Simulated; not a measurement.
Total energies of slabs of the (110) face of bcc Ta (7.789 Å² a face), relaxed in the 1x1 cell at growing thickness on one mesh; they count from the potentials' own zero. For a series of one composition E(N) = N·e + 2γA once the faces are apart.

The numbers are results of PBE (plane waves to 420 eV, PAW), not measurements.

```json
[
 {"slab": "2 atoms", "atoms N": "2", "E (eV)": "-19862.175"},
 {"slab": "3 atoms", "atoms N": "3", "E (eV)": "-29794.433"},
 {"slab": "4 atoms", "atoms N": "4", "E (eV)": "-39726.716"},
 {"slab": "5 atoms", "atoms N": "5", "E (eV)": "-49658.951"},
 {"slab": "6 atoms", "atoms N": "6", "E (eV)": "-59591.208"},
 {"slab": "7 atoms", "atoms N": "7", "E (eV)": "-69523.464"},
 {"slab": "8 atoms", "atoms N": "8", "E (eV)": "?"},
 {"slab": "10 atoms", "atoms N": "10", "E (eV)": "-99320.223"}
]
```

Q: Fit a straight line y = a·x + b by least squares to the 7 complete rows (x: atoms N; y: E (eV)).

A: the means are x̄ = 5.2857143 and ȳ = -52496.73857; Σ(x − x̄)² = 43.429 and Σ(x − x̄)(y − ȳ) = -431343.667, so a = -9932.25549 and b = ȳ − a·x̄ = 2.3261. The largest residual is 0.0202. The slope is the bulk energy an atom on this mesh, and γ = b/2A = 2.39 J/m² (1 eV/Å² = 16.02 J/m²); the thickest slab against a separate bulk run gives 2.37 J/m².

Q: What does the line predict for the withheld row, 8 atoms, and what did the calculation give?

A: the line gives -79455.718; the calculation gave -79455.717, a miss of 0.001, of the size of the rounding and far below the fitted rows' largest residual of 0.0202.
